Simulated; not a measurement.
An input for (CdS)6/(CdSe)6 wurtzite (0001) superlattice on CdS -1.0%:

Input:
```yaml
crystal:
  lattice:
    - [4.154329109, 0.0, 0.0]
    - [-2.077164555, 3.597754614, 0.0]
    - [0.0, 0.0, 42.834257314]
  atoms:
    - { symbol: Cd, position: [0.3333333, 0.6666667, 0.0] }
    - { symbol: S, position: [0.3333333, 0.6666667, 0.0603652] }
    - { symbol: Cd, position: [0.6666667, 0.3333333, 0.0802729] }
    - { symbol: S, position: [0.6666667, 0.3333333, 0.1406381] }
    - { symbol: Cd, position: [0.3333333, 0.6666667, 0.1605458] }
    - { symbol: S, position: [0.3333333, 0.6666667, 0.220911] }
    - { symbol: Cd, position: [0.6666667, 0.3333333, 0.2408187] }
    - { symbol: S, position: [0.6666667, 0.3333333, 0.3011839] }
    - { symbol: Cd, position: [0.3333333, 0.6666667, 0.3210916] }
    - { symbol: S, position: [0.3333333, 0.6666667, 0.3814569] }
    - { symbol: Cd, position: [0.6666667, 0.3333333, 0.4013645] }
    - { symbol: S, position: [0.6666667, 0.3333333, 0.4617298] }
    - { symbol: Cd, position: [0.3333333, 0.6666667, 0.4816374] }
    - { symbol: Se, position: [0.3333333, 0.6666667, 0.5466055] }
    - { symbol: Cd, position: [0.6666667, 0.3333333, 0.5680312] }
    - { symbol: Se, position: [0.6666667, 0.3333333, 0.6329993] }
    - { symbol: Cd, position: [0.3333333, 0.6666667, 0.654425] }
    - { symbol: Se, position: [0.3333333, 0.6666667, 0.7193931] }
    - { symbol: Cd, position: [0.6666667, 0.3333333, 0.7408187] }
    - { symbol: Se, position: [0.6666667, 0.3333333, 0.8057868] }
    - { symbol: Cd, position: [0.3333333, 0.6666667, 0.8272125] }
    - { symbol: Se, position: [0.3333333, 0.6666667, 0.8921806] }
    - { symbol: Cd, position: [0.6666667, 0.3333333, 0.9136062] }
    - { symbol: Se, position: [0.6666667, 0.3333333, 0.9785743] }
basis:
  ecutwfc: 420
  ecutrho_ratio: 4
  xc_grid: 2
kpoints:
  mp_grid: { grid: [9, 9, 1] }
hamiltonian:
  xc: pbe
  dispersion: none
  pseudopotentials: { kind: paw }
scf:
  n_extra_bands: 25
  occupations: { method: fermi_dirac, width: 0.01 }
output:
  forces: true
  stress: true
  eigenstates:
    kpoints:
      - [0, 0, 0]
      - [0, 0, 0.5]
      - [0.333333333333, 0.333333333333, 0]
      - [0.5, 0, 0]
    e_range: [-4.0, 6.0]
    localisation: true
relax:
  f_tol: 0.02
  max_steps: 60
  cell: { fix: [a, b, angles], stress_tol: 0.08 }
```

Level of theory: PBE (plane waves to 420 eV, PAW). Spin–orbit coupling is left out. Its k-point mesh 9×9×1, Fermi–Dirac width 0.01 eV.

Task: What does the end of the output print (band table and long remarks left out, numbers rounded to eight decimals)?

Result: 
```
SCF converged after 6 iterations
Free energy (F): -137295.238454 eV
Harris-Foulkes:  -137295.238454 eV  (|F-HF|=2.62e-10)
Internal energy: -137295.238454 eV  (E = F + TS)
E sigma→0 (E₀):  -137295.238454 eV
Fermi energy:    7.627783 eV
--- Per-component energies (eV) ---
  E_band       = -8440.305820
  E_kinetic    = 7411.041092
  E_local      = -85208.414805  (includes V_loc(G=0)·N_el)
  E_nonlocal   = -3000.845239
  E_hartree    = 40664.947092
  E_xc         = -3328.351366
  E_vxc        = -3772.491518  (∫ρ·V_xc dr)
  E_paw        = -64070.930133  (= ΣΔE_a)
  E_vpaw       = -5199.488170  (= ΣTr[D̂ρ^β])
  E_aug_tail   = -0.003359  (compensation charges beyond the density's cutoff)
  E_ewald      = -29762.681736
  E_smearing   = 0.000000  (= −TS)
  E_closure    = 0.000000  (closes the sum)
  Σ components = -137295.238454   (vs F -137295.238454, Δ=0.00e0)
--- Forces (eV/Å), atoms counted from 1 ---
  atom   1  Cd     0.00000000    0.00000000    -0.00273639
  atom   2  S      0.00000000    0.00000000     0.00234614
  atom   3  Cd    0.00000000     0.00000000    -0.00044668
  atom   4  S     0.00000000     0.00000000     0.00108643
  atom   5  Cd     0.00000000     0.00000000    -0.00074796
  atom   6  S      0.00000000     0.00000000     0.00065159
  atom   7  Cd    0.00000000     0.00000000    -0.00092811
  atom   8  S     0.00000000     0.00000000     0.00095302
  atom   9  Cd     0.00000000    0.00000000    -0.00055682
  atom  10  S      0.00000000    0.00000000     0.00072412
  atom  11  Cd    0.00000000     0.00000000    -0.00135569
  atom  12  S     0.00000000     0.00000000    -0.00204712
  atom  13  Cd     0.00000000     0.00000000     0.00178218
  atom  14  Se     0.00000000     0.00000000     0.00146365
  atom  15  Cd    0.00000000    0.00000000    -0.00076202
  atom  16  Se    0.00000000    0.00000000     0.00039864
  atom  17  Cd     0.00000000    0.00000000    -0.00026351
  atom  18  Se     0.00000000     0.00000000    -0.00032779
  atom  19  Cd    0.00000000     0.00000000    -0.00051580
  atom  20  Se    0.00000000    0.00000000     0.00073279
  atom  21  Cd     0.00000000    0.00000000    -0.00054172
  atom  22  Se     0.00000000    0.00000000     0.00059764
  atom  23  Cd    0.00000000    0.00000000     0.00069283
  atom  24  Se    0.00000000    0.00000000    -0.00020104
  max |Σ_I F_I| component: 1.61e-6 eV/Å
--- Stress (GPa, compression-positive) ---
        2.710464       0.000000      0.000000
        0.000000       2.710464       0.000000
       0.000000       0.000000      -0.001022
  P = ⅓ Tr σ = 1.8066 GPa (18.066 kbar)
--- Relaxed structure (6 steps of the walk, 6 accepted, 1 SCFs on fresh bases) ---
  F+E_penalty+E_count = -137295.23845352 eV   max|allowed force component| = 2.736e-3 eV/Å   (the final SCF, on the basis selected at the relaxed cell)
  cell:  # Å, volume = 644.0359 Å³
    - [4.15432915, 0.0, 0.0]
    - [-2.07716457, 3.59775458, 0.0]
    - [0.0, 0.0, 43.09011353]
  atoms:
    - { symbol: Cd, position: [0.33333333, 0.66666667, 0.00204613] }
    - { symbol: S, position: [0.33333333, 0.66666667, 0.06123769] }
    - { symbol: Cd, position: [0.66666667, 0.33333333, 0.08183164] }
    - { symbol: S, position: [0.66666667, 0.33333333, 0.14121668] }
    - { symbol: Cd, position: [0.33333333, 0.66666667, 0.16180295] }
    - { symbol: S, position: [0.33333333, 0.66666667, 0.22118858] }
    - { symbol: Cd, position: [0.66666667, 0.33333333, 0.24177009] }
    - { symbol: S, position: [0.66666667, 0.33333333, 0.30115518] }
    - { symbol: Cd, position: [0.33333333, 0.66666667, 0.32173562] }
    - { symbol: S, position: [0.33333333, 0.66666667, 0.38112367] }
    - { symbol: Cd, position: [0.66666667, 0.33333333, 0.40171196] }
    - { symbol: S, position: [0.66666667, 0.33333333, 0.46110969] }
    - { symbol: Cd, position: [0.33333333, 0.66666667, 0.48168373] }
    - { symbol: Se, position: [0.33333333, 0.66666667, 0.54364333] }
    - { symbol: Cd, position: [0.66666667, 0.33333333, 0.56857666] }
    - { symbol: Se, position: [0.66666667, 0.33333333, 0.63032567] }
    - { symbol: Cd, position: [0.33333333, 0.66666667, 0.65527041] }
    - { symbol: Se, position: [0.33333333, 0.66666667, 0.71702082] }
    - { symbol: Cd, position: [0.66666667, 0.33333333, 0.74196793] }
    - { symbol: Se, position: [0.66666667, 0.33333333, 0.80371433] }
    - { symbol: Cd, position: [0.33333333, 0.66666667, 0.82866371] }
    - { symbol: Se, position: [0.33333333, 0.66666667, 0.89040982] }
    - { symbol: Cd, position: [0.66666667, 0.33333333, 0.91535229] }
    - { symbol: Se, position: [0.66666667, 0.33333333, 0.97709042] }
```

Cost: roughly 16 core-minutes.
